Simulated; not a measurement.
Consider Cu₃SbS₄ (space group I-42m, No. 121; a = 5.3398 Å, c = 10.6351 Å).

Calculations: PBEsol (plane waves to 420 eV, PAW, no SOC).

Strains are applied to the cell and any free atomic positions relax.

One change was made to it. Results:

```json
[
 {"quantity": "energy relative to the base (free energy F)", "base": "0 meV/atom", "after": "+9.2 meV/atom"},
 {"quantity": "pressure (mean of the normal stresses, compression positive)", "base": "0.0 GPa", "after": "-3.3 GPa"},
 {"quantity": "band gap", "base": "zero", "after": "zero"}
]
```

Question: Name the change that was made.
A. isotropic strain +0.75 %
B. isotropic strain +1.50 %
C. isotropic strain +2.25 %

Answer: B, isotropic strain +1.50 %. For comparison, the energy relative to the base in the other runs: isotropic strain +0.75 % gives +2.4 meV/atom; isotropic strain +2.25 % gives +20 meV/atom.

The zero gap is a failure of PBEsol, which makes the bands overlap: real Cu₃SbS₄ (famatinite) is a semiconductor. Spin-orbit coupling, missing from the scalar runs, can matter with Sb. Whether these cells are dynamically stable was not tested. The final runs are not spin-polarised.

The program is a code for electronic structure.
